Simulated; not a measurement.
The slab is beta-cristobalite SiO2(100) with geminal silanols, 2x2 cell, lowest Si atoms H-capped and held; cell 10.3 x 10.3 Å; in-plane lattice constant set by hand; about 5 Å thick over the host's atoms, 20 atoms held. The numbers are results of PBE-D3(BJ) (plane waves to 420 eV, PAW), not measurements. Sampling: 1x1x1 k points. The slab states were run without spin polarisation. No spin-orbit coupling. No Hubbard U. Slab thickness, cell and mesh are as stated and are not converged limits. Energies are static: no zero-point or thermal part. Each state was relaxed from one prepared geometry.

End state of this step: WCl6 exchanges a ligand with a surface O-H group and HCl forms. Atoms near the product:

| atom | x (Å) | y (Å) | z (Å) |
|---|---|---|---|
| Si(1) | 0.458 | 5.422 | 5.690 |
| O(15) | 0.529 | 6.804 | 4.847 |
| O(36) | 1.389 | 10.321 | 6.682 |
| H(37) | 1.201 | 9.646 | 7.370 |
| O(40) | 2.002 | 5.064 | 6.055 |
| H(41) | 2.187 | 4.460 | 6.790 |
| O(42) | -0.427 | 5.654 | 7.069 |
| H(43) | -1.393 | 5.513 | 6.957 |
| H(51) | -0.068 | 7.022 | 8.018 |
| W(a0) | -5.347 | 6.271 | 8.803 |
| Cl(a1) | 0.244 | 8.087 | 8.765 |
| Cl(a2) | -5.548 | 7.308 | 10.846 |
| Cl(a3) | -7.222 | 4.995 | 9.205 |
| Cl(a4) | -3.402 | 7.565 | 8.421 |
| Cl(a5) | -6.624 | 7.949 | 7.868 |
| Cl(a6) | -3.997 | 4.652 | 9.726 |

Q: What energy does it take to move HCl into the gas, one a cell, with the surface relaxed behind it, and what are its closest contacts before it leaves?

A: 0.54 eV. Its closest contacts to the rest of the cell: H(51)...O(42) 1.70 Å, H(51)...H(43) 2.27 Å, Cl(a1)...H(37) 2.30 Å.

The cristobalite slab is an idealised model of a hydroxylated silica surface, not a relaxed bulk phase.
